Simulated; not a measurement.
Substrate model: rutile SnO2(110), 1x3 cell, 3 trilayers, lowest trilayer fixed; cell 6.8 x 9.7 Å; about 9 Å thick over its heavy atoms, 18 atoms held. Calculation: PBE-D3(BJ) (plane waves to 420 eV, PAW). Sampling: 2x2x1 k points. The slab states were run without spin polarisation. No spin-orbit coupling. Slab thickness, cell and mesh are as stated and are not converged limits. No zero-point or entropy terms are included. Relaxed states are local minima reached from one prepared geometry each.

Two relaxed structures of one slab. First:

```
atom     x (Å)  y (Å)   z (Å)
------  ------  -----  ------
Sn(2)    0.031  1.512   9.122
O(3)     2.126  1.588   9.215
O(4)     4.708  1.573   9.107
O(18)   -0.182  3.231  10.479
Sn(19)   3.433  3.231   9.249
Sn(20)   0.031  4.949   9.123
O(21)    2.126  4.874   9.214
O(22)    4.708  4.889   9.110
O(23)    0.031  3.231   7.879
O(24)    3.383  3.231   7.117
F(a0)    0.751  3.232  11.570
F(a1)    3.550  3.230  11.182
```

Second:

```
atom     x (Å)  y (Å)   z (Å)
------  ------  -----  ------
Sn(2)   -0.029  1.513   9.123
O(3)     2.071  1.572   9.112
O(4)     4.652  1.588   9.214
O(18)    0.177  3.231  10.476
Sn(19)   3.347  3.231   9.249
Sn(20)  -0.029  4.948   9.123
O(21)    2.072  4.890   9.112
O(22)    4.652  4.873   9.214
O(23)   -0.027  3.231   7.879
O(24)    3.390  3.231   7.117
F(a0)    3.246  3.230  11.183
F(a1)    6.063  3.230  11.599
```

Q: Which bonds form, break or change markedly between them, and what is the energy change?

A: 
```tsv
pair	first (Å)	second (Å)	change
O(18)-F(a0)	1.44	3.15	breaks
O(18)-F(a1)	3.13	1.43	forms
Sn(19)-F(a0)	3.55	1.94	forms
Sn(19)-F(a1)	1.94	3.59	breaks
```
Energy change 0.00 eV: the two structures are mirror images with the F atoms swapped, so their energies are equal by symmetry. The barrier between them is 1.43 eV, and 1.37 eV on a denser k mesh.
